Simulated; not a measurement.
AlP under load (space group I-4m2), PBEsol with spin-orbit coupling, rigid bands. Condition of this run: uniaxial stress zz = 2 GPa (compression positive) (the target of the relaxation). Band gap 1.21 eV, N_c = 6.06e18 cm⁻³ and N_v = 1.18e19 cm⁻³ at 300 K, conductivity masses along y (a = (0.00, 2.76, 2.66) Å; b = (2.76, 0.00, 2.66) Å; c = (2.76, 2.76, 0.00) Å) of 0.272 mₑ (electrons) and 0.641 mₑ (holes). Take k_BT = 0.02585 eV.

Task: What thermal injection velocity √(2k_BT/πm) limits a ballistic channel along the direction named?

Result: 1.03e7 cm/s for electrons and 6.72e6 cm/s for holes, a ratio of √(m_h/m_e) = 1.54, for dilute carriers.

Task: A film of it is 5 nm thick, with its normal along the direction named. Estimate the confinement energies in an infinite well.

Result: ħ²π²/(2m t²) = 0.376 eV·nm²/(m/mₑ × t²) gives 55.3 meV for electrons and 23.5 meV for holes, so the gap would widen to about 1.29 eV. Finite barriers and nonparabolic bands lower this, and with several valleys or bands the heaviest mass along the normal sets the lowest level, not this average.

Task: Find the intrinsic carrier density and the intrinsic Fermi level.

Result: n_i = √(N_c N_v) exp(−E_g/2k_BT) = 8.46e18 × exp(−23.40) = 5.8e8 cm⁻³. The level lies (k_BT/2) ln(N_v/N_c) = 9 meV from mid-gap (positive towards the conduction band). Each 0.1 eV added to the gap lowers n_i by a factor of 6.9.

Rigid bands with the computed gap; masses take one relaxation time for all states.
